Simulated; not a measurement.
**By hand: formation energy of W3N (A15 (Cr3Si type), Pm-3n) from the elements**

We look at the formation energy of W3N (A15 (Cr3Si type), Pm-3n) from the elements. Reaction: 3 W (bcc) + 1/2 N2 (gas) → W3N (A15 (Cr3Si type)). The sign is products less reactants. The value is per atom of the solid.

W3N (A15 (Cr3Si type), Pm-3n), 8 atoms in the cell; this is a structure built by hand that this text hasn't matched to a measured one; spin state with PBE: run without spin. Conventional cell: a = 4.8394 Å, b = 4.8394 Å, c = 4.8394 Å, α = 90.00°, β = 90.00°, γ = 90.00°.

Method: PAW, neutral cells at 0 K with nuclei at rest, on structures from PBE. The program runs with its PAW set soft_1. Other levels take these structures. The lattices are those relaxed with PBE, so at other levels the solids can be strained. A dispersion term (D3(BJ), or D4 for r2SCAN) was computed beside these levels and is taken off wherever the name lacks it. Spin-orbit coupling is left out. No Hubbard U is applied.

Total energies of the cells in eV, at zero smearing width. They compare only within one column; the weights balance every element.

| cell | atoms | weight | r2SCAN |
|---|---|---|---|
| W3N (A15 (Cr3Si type)) | 8 | +1 | -63148.20751 |
| W (bcc) | 1 | −6 | -10398.25452 |
| N2 (gas) | 2 | −1 | -769.62317 |

r2SCAN: (-63148.20751) − 6 × (-10398.25452) − (-769.62317) = 10.943 eV; dividing by 8 atoms gives 1.37 eV/atom.

What follows from the r2SCAN value: A formula unit of W3N has 4 atoms, so it forms with 1.3678 × 4 = 5.471 eV, or 527.9 kJ/mol at 96.485 kJ/mol per eV.
